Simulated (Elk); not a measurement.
```
K
1.0
   -2.65320     2.65320     2.65320
    2.65320    -2.65320     2.65320
    2.65320     2.65320    -2.65320
K
1
Direct
  0.00000   0.00000   0.00000
```

Level of theory: PBE, all-electron FP-LAPW, Elk's shipped species files, APW+lo basis with extra local orbitals (Elk).

The set-up and first iterations of an Elk log for K (Im-3m, 1 atom in the cell):

```
│ Elk code version 10.2.4 │

All units are atomic (Hartree, Bohr, etc.)

│ Ground-state run starting from atomic densities │

Lattice vectors :
  -5.013821355       5.013821355       5.013821355
   5.013821355      -5.013821355       5.013821355
   5.013821355       5.013821355      -5.013821355

Unit cell volume      :    504.1578788
Brillouin zone volume :   0.4920089993

Muffin-tin inner radius fraction :   0.1000000000E-01

Nuclei treated as point charges

Species :    1 (K)
 parameters loaded from : K.in
 name : potassium
 nuclear charge    :   -19.00000000
 electronic charge :    19.00000000
 atomic mass :    71271.84084
 muffin-tin radius :    2.400000000
 number of radial points in muffin-tin :    497
 atomic positions (lattice), magnetic fields (Cartesian) :
   1 :   0.00000000  0.00000000  0.00000000    0.00000000  0.00000000  0.00000000

Total number of atoms per unit cell :    1

Spin treatment :
 spin-unpolarised

   [... lines left out ...]
Maximum |G+k| for APW functions       :    3.333333333
Maximum (1/2)|G+k|²                   :    5.555555556
Maximum |G| for potential and density :    16.00000000
 potential will be trimmed for |G| > 2 gkmax
Constant for pseudocharge density :   10
Radial integration step length :    4

G-vector grid sizes :     45    45    45
Number of G-vectors :    34905

Maximum angular momentum used for
 APW functions                      :    8
 outer part of muffin-tin           :    6
 inner part of muffin-tin           :    2

Total nuclear charge    :   -19.00000000
Total core charge       :    10.00000000
Total valence charge    :    9.000000000
Total excess charge     :    0.000000000
Total electronic charge :    19.00000000

Effective Wigner radius, rₛ :    1.850297020

Number of empty states         :    4
Total number of valence states :    9
Total number of core states    :   10

Conduction state local-orbitals added automatically
Total number of local-orbitals :   69

Exchange-correlation functional :     20     0     0
 Perdew-Burke-Ernzerhof, Phys. Rev. Lett. 77, 3865 (1996)
 gradient requirement :    1
 generalised gradient approximation (GGA)

Smearing type :    3
 Fermi-Dirac
Smearing width :   0.3674930000E-02
Effective electronic temperature (K) :    1160.451112

Mixing type :    3
 Broyden mixing, J. Phys. A: Math. Gen. 17, L317 (1984)

Kohn-Sham potential initialised from atomic data
│ Self-consistent loop started │
│ Loop number : 1 │
 total energy                :     -602.646756453
│ Loop number : 2 │
 total energy                :     -602.644789710
RMS change in Kohn-Sham potential (target) :   0.3091626511     (  0.3700000000E-15)
Absolute change in total energy (target)   :   0.1966742684E-02 (  0.3700000000E-13)
│ Loop number : 3 │
 total energy                :     -602.452021085
RMS change in Kohn-Sham potential (target) :   0.1642614216     (  0.3700000000E-15)
Absolute change in total energy (target)   :   0.1932603103     (  0.3700000000E-13)
│ Loop number : 4 │
 total energy                :     -602.284183349
RMS change in Kohn-Sham potential (target) :   0.6321238880E-01 (  0.3700000000E-15)
Absolute change in total energy (target)   :   0.2161528139     (  0.3700000000E-13)
│ Loop number : 5 │
 total energy                :     -602.203381102
RMS change in Kohn-Sham potential (target) :   0.1972450325E-01 (  0.3700000000E-15)
Absolute change in total energy (target)   :   0.1348404503     (  0.3700000000E-13)
│ Loop number : 6 │
 total energy                :     -602.174214236
RMS change in Kohn-Sham potential (target) :   0.4982621385E-02 (  0.3700000000E-15)
Absolute change in total energy (target)   :   0.6287697920E-01 (  0.3700000000E-13)
│ Loop number : 7 │
 total energy                :     -602.164827434
RMS change in Kohn-Sham potential (target) :   0.5617485525E-03 (  0.3700000000E-15)
   [... lines left out ...]
```

Question: How does the run end?

Answer: The run ended unconverged after 100 iterations. The total energy is steady to all but the last printed digit, but the changes in potential and energy level off far above their targets, which are set too tight for this run to reach. The log goes on:

```
 total energy                :     -602.164861387
RMS change in Kohn-Sham potential (target) :   0.4741622694E-09 (  0.3700000000E-15)
   [... lines left out ...]
RMS change in Kohn-Sham potential (target) :   0.5186335856E-09 (  0.3700000000E-15)
Absolute change in total energy (target)   :   0.1327066457E-08 (  0.3700000000E-13)
│ Loop number : 98 │
 total energy                :     -602.164861388
RMS change in Kohn-Sham potential (target) :   0.4791822261E-09 (  0.3700000000E-15)
Absolute change in total energy (target)   :   0.1638227332E-09 (  0.3700000000E-13)
│ Loop number : 99 │
 total energy                :     -602.164861388
RMS change in Kohn-Sham potential (target) :   0.4756733310E-09 (  0.3700000000E-15)
Absolute change in total energy (target)   :   0.1034550223E-09 (  0.3700000000E-13)
│ Loop number : 100 │
Reached self-consistent loops maximum

Energies :
 Fermi                       :     0.305004384771E-01
 total energy                :     -602.164861387

Density of states at Fermi energy :    51.31536943
 (states/Hartree/unit cell)

Estimated indirect band gap :   0.1753687410E-01
 from k-point      4 to k-point      3
Estimated direct band gap   :   0.6984458483E-01
 at k-point      4

Charges :
 core                        :    10.00000000
 valence                     :    9.000000000
 interstitial                :    1.429021883
 muffin-tins (core leakage)
  species :    1 (K)
   atom    1                 :    17.57097812     (  0.1134302323E-06)
 total in muffin-tins        :    17.57097812
 total calculated charge     :    19.00557207
 total charge                :    19.00000000
 error                       :   0.5572069245E-02

│ Self-consistent loop stopped │
```

The starting cell has typed, rounded lattice constants, without a prior relaxation at this level. Its lattice was rescaled by up to half a per cent. Values depend on the basis (sphere radii, cutoffs, local orbitals), which need not be converged. The band gaps estimated in the log are an artefact of the coarse 4 4 4 k-mesh: bcc K is a metal.

The run was DFT, PBE, all-electron FP-LAPW, Elk's shipped species files, APW+lo basis with extra local orbitals. Main settings of its input:

| setting | value |
|---|---|
| xctype | 20 |
| rgkmax | 8 |
| swidth | 0.00367493 Ha |
| ngridk | 4 4 4 |
| gmaxvr | 16 1/bohr |
| nxlo | 2 |
| lorbcnd | true |
| lmaxi | 2 |
| epspot | 3.7e-16 Ha |
| epsengy | 3.7e-14 Ha |
| maxscl | 100 |
